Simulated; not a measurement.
Input:

```xyz
9
Lattice="4.6196 0.0000 0.0000 -2.3098 3.9947 0.0000 0.0000 0.0000 6.6072" Properties=species:S:1:pos:R:3 pbc="T T T"
Si    -1.1736     3.3397     5.5059
Si     1.1362     0.6550     1.1013
Si     0.0000     1.3103     3.3036
Si     3.4834     0.6550     5.5059
Si     1.1736     3.3397     1.1013
Si     2.3098     2.6844     3.3036
Mo     2.3098     0.0000     3.3036
Mo     1.1549     1.9973     5.5060
Mo    -1.1549     1.9973     1.1012
```

No spin polarisation.

All numbers come from PBE/PAW, without spin-orbit coupling, earlier PAW set. k-mesh 8×8×5 (Γ-centred); smearing 0.05 eV (Fermi–Dirac).

Question: What is the computed band gap?

Answer: 0.06 eV.

Question: What is the computed smallest direct gap?

Answer: 0.51 eV.

Load acts through the strain it causes; cell and atoms are relaxed under it. Beyond what the load breaks, stability against distortions was not tested. The cell was made from MoSi2 (space group P6_222, No. 180; a cell from a computed database, its experimental status unchecked) by this change: uniaxial stress, 0.5 GPa tension along x. A zero or small gap of MoSi2 can be the functional's error rather than a property of the material.
